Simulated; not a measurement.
```xyz
36
Lattice="4.0292 0.0000 0.0000 0.0000 5.6981 0.0000 0.0000 0.0000 39.0308" Properties=species:S:1:pos:R:3 pbc="T T T"
Mg     0.0000     0.0540     0.0647
S      2.0146     1.4637     0.0454
Mg     2.0146     2.8992     2.0535
S      0.0000     4.3180     2.0650
Mg     0.0000     0.0509     4.0735
S      2.0146     1.4754     4.0735
Mg     2.0146     2.8992     6.0936
S      0.0000     4.3180     6.0821
Mg     0.0000     0.0540     8.0823
S      2.0146     1.4637     8.1017
Mg     2.0146     2.7603    10.1969
Se     0.0000     4.3220    10.2259
Mg     0.0000    -0.0838    12.4552
Se     2.0146     1.4731    12.4376
Mg     2.0146     2.7647    14.6704
Se     0.0000     4.3177    14.6802
Mg     0.0000    -0.0816    16.9061
Se     2.0146     1.4713    16.9018
Mg     2.0146     2.7670    19.1309
Se     0.0000     4.3198    19.1333
Mg     0.0000    -0.0813    21.3610
Se     2.0146     1.4715    21.3602
Mg     2.0146     2.7675    23.5890
Se     0.0000     4.3202    23.5890
Mg     0.0000    -0.0813    25.8169
Se     2.0146     1.4715    25.8177
Mg     2.0146     2.7670    28.0470
Se     0.0000     4.3198    28.0446
Mg     0.0000    -0.0816    30.2718
Se     2.0146     1.4713    30.2761
Mg     2.0146     2.7647    32.5075
Se     0.0000     4.3177    32.4977
Mg     0.0000    -0.0838    34.7227
Se     2.0146     1.4731    34.7403
Mg     2.0146     2.7603    36.9810
Se     0.0000     4.3220    36.9520
```

Values marked by level come from PBE (plane waves to 420 eV, PAW); HSE06 (plane waves to 420 eV, PAW). Geometries and values that name no level are of the first. Spin–orbit coupling is left out; PBE gaps are too small against experiment. Its k-point mesh 6×4×1, Fermi–Dirac width 0.01 eV. HSE06 ran on meshes of its own (5×4×5); its edges and gaps are taken over the mesh and over extra points off it, mostly where PBE has its edges.

Problem. This cell holds two materials in layers. Name them, and give its gap and band alignment.

Solution. A (110) superlattice of 5 layers of MgS and 13 of MgSe (both in the zinc blende type), in-plane lattice that of MgS; the cell holds Mg18S5Se13 (MgS and MgSe held in this type, which need not be the stable form). Offsets are the edge of MgSe less that of MgS.
| Item | Result |
|---|---|
| strain of bulk MgSe held on this lattice, in plane and along the normal | -4.95 %, then +5.06 % |
| PBE gap of the superlattice over the mesh and listed points off it | 2.40 eV |
| valence offset, MgSe less MgS (PBE) | +0.85 eV |
| valence offset, MgSe less MgS (HSE06 edges on the PBE line-up) | +0.94 eV |
